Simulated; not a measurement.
Start from ZrS2 in the CdI2 type structure (space group P-3m1, No. 164; a = 3.6348 Å, c = 5.7197 Å; layered, stacked along the Cartesian z axis). Axes: x lies along a and z along c of the hexagonal cell.

Structures relaxed with DFT with PBE-D3(BJ), PAW potentials and a 420 eV plane-wave cutoff, spin-orbit coupling left out.

Base:

Simulated powder pattern, Mo Kα, λ = 0.71073 Å (kinematic, ideal powder, no thermal factors, no anomalous dispersion; the 8 strongest lines at most, above 2 %, up to 2θ = 40°):

```
2θ (°)  I/Imax (%)    hkl
------  ----------  -----
7.12            65  (001)
12.96           20  (100)
14.81          100  (011)
19.33           63  (102)
22.55           32  (110)
23.68           19  (111)
25.17           21  (103)
27.09           18  (201)
```

After one change:

Simulated powder pattern, Mo Kα, λ = 0.71073 Å (kinematic, ideal powder, no thermal factors, no anomalous dispersion; the 8 strongest lines at most, above 2 %, up to 2θ = 40°):

```json
[
 {"2θ (°)": "7.06", "I/Imax (%)": "68"},
 {"2θ (°)": "12.85", "I/Imax (%)": "20"},
 {"2θ (°)": "14.68", "I/Imax (%)": "100"},
 {"2θ (°)": "19.16", "I/Imax (%)": "64"},
 {"2θ (°)": "22.35", "I/Imax (%)": "32"},
 {"2θ (°)": "23.47", "I/Imax (%)": "20"},
 {"2θ (°)": "24.95", "I/Imax (%)": "22"},
 {"2θ (°)": "26.84", "I/Imax (%)": "18"}
]
```

### Question
Name the change that was made.
A. uniaxial strain ε_xx = +5.75 %
B. biaxial strain +0.50 %, plane normal [001], relaxed out of plane
C. isotropic strain +0.89 %
D. uniaxial strain ε_xx = −4.52 %

### Answer
C, isotropic strain +0.89 %. Its volume per atom is 22.40 Å³ against 21.81 Å³, and its space group is P-3m1 (No. 164).

Stability against distortions was not tested.
